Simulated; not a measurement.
Start from ZnO in the wurtzite structure (space group P6_3mc, No. 186; a = 3.230 Å, c = 5.215 Å).

One thing is altered: every Zn is replaced by Ti; the structure is relaxed again.

Levels (PAW): PBEsol (420 eV, no SOC); r2SCAN (500 eV, scalar-relativistic without spin-orbit coupling); HSE06 (420 eV, spin-orbit coupling left out).

One geometry, relaxed with PBEsol, under each level:

```tsv
level	band gap	lowest conduction level above the VBM at special points	pressure
PBEsol	0.23 eV	K 0.41 eV; H 0.62 eV; Γ 0.63 eV; M 0.99 eV	0.00 GPa
r2SCAN	___	___	___
HSE06	0.88 eV	K 1.19 eV; H 1.55 eV; Γ 1.42 eV	–
```

### Question
Give the withheld r2SCAN results.

### Answer

- r2SCAN, band gap: 0.38 eV
- r2SCAN, lowest conduction level above the VBM at special points: K 0.63 eV; H 0.87 eV; Γ 0.78 eV; M 1.10 eV
- r2SCAN, pressure: 4.18 GPa

Single points use the geometry relaxed with PBEsol. Their cutoffs differ, which shifts pressures a little. HSE06 gaps are upper bounds (no full band path). Whether these cells are dynamically stable was not tested. As relaxed here, TiO is a hypothetical phase, not in the database extracts checked. All final runs are without spin polarisation; Ti(II) has two d electrons, so a magnetic state could lie lower and have a different gap, above all with r2SCAN and HSE06. TiO changed shape or symmetry markedly on relaxing and may have left the parent's structure type. The zero or small gap of TiO can change with the level of theory.
